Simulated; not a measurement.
# A computed series for TiSi2: alloy series

The parent structure is TiSi2 (space group Fddd, No. 70; a = 4.806 Å, b = 8.265 Å, c = 8.565 Å).

The other end (x = 1) is TiRu2 (space group Fddd, No. 70; a hypothetical phase, not in the database extracts checked): 14.66 Å³/atom, gap zero; this end may not be an ambient phase.

Ru replaces a fraction x of Si; each row is one arrangement (x, atoms in the cell, starting space group or random), fully relaxed.

Method: PBE, no SOC.

Notes on the quantities. mixing energy: to 0.01 eV only: unlike meshes or grids; against TiSi2 and a hypothetical TiRu2 that kept the Fddd symmetry of TiSi2, while the mixed cells relaxed in P1. A negative value therefore doesn't show that a mixed cell is stable against real Ti–Ru phases.

| variant | volume per atom | mixing energy |
|---|---|---|
| base | 14.18 Å³ | – |
| x(Ru) = 0.375, 12 atoms, P1 | ? | -0.02 eV/atom |
| x(Ru) = 0.5, 12 atoms, P1 | 14.38 Å³ | -0.10 eV/atom |
| x(Ru) = 0.875, 12 atoms, P1 | 14.52 Å³ | ? |

**Question.** Estimate the withheld entries. Each row is a different arrangement, so they need not lie on a smooth curve.

**Answer.** 
- x(Ru) = 0.375, 12 atoms, P1, volume per atom: 14.40 Å³
- x(Ru) = 0.875, 12 atoms, P1, mixing energy: -0.12 eV/atom

Each cell is one ordered arrangement of few atoms, which overstates ordering effects compared with a random alloy. Whether these cells are dynamically stable was not tested. All final runs are without spin polarisation.
